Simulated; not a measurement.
```
CELL_PARAMETERS angstrom
      3.55802     0.00000     0.00000
      0.00000     5.17186     0.00000
      0.00000     0.00000     3.55802
ATOMIC_POSITIONS crystal
  Hf 0.50000 0.50000 0.50000
  Hf 0.00000 0.00000 0.00000
  O  0.50000 0.30279 0.00000
  O  0.50000 0.80279 0.00000
  O  0.00000 0.19721 0.50000
  O  0.00000 0.69721 0.50000
```

Space group of this cell: P4_2/nmc. The cell is taken as given; by r2SCAN its mean pressure is 4.1 GPa.

The numbers are results of r2SCAN (plane waves, PAW), not measurements.

No spin-orbit coupling. The band gaps are read on the k-mesh of each run. Scaled by the factor s: all lengths (ions clamped). The meshes follow the cell: 10×6×10 and 10×6 across at s = 0.98, 8×6×8 and 8×6 across at s = 1.00, 8×6×8 and 8×6 across at s = 1.02.

| s | mean pressure (GPa) | band gap (eV) |
|---|---|---|
| 0.98 | 23.2 | 5.53 |
| 1.00 | 4.1 | 5.31 |
| 1.02 | -10.5 | ? |

Take the slope of the band gap against ln s from the two given rows, extrapolate to s = 1.02, and say what the run there gives.

Slope = (5.53 − 5.31) / ln 0.98 = -10.9 eV. The line gives 5.31 + (-10.9) × ln 1.02 = 5.09 eV. The run gives 5.06 eV, slightly under the line. So small a departure may come in part from the k-mesh, which is denser at s = 0.98, and from rounding, so it is no sure sign of curvature.
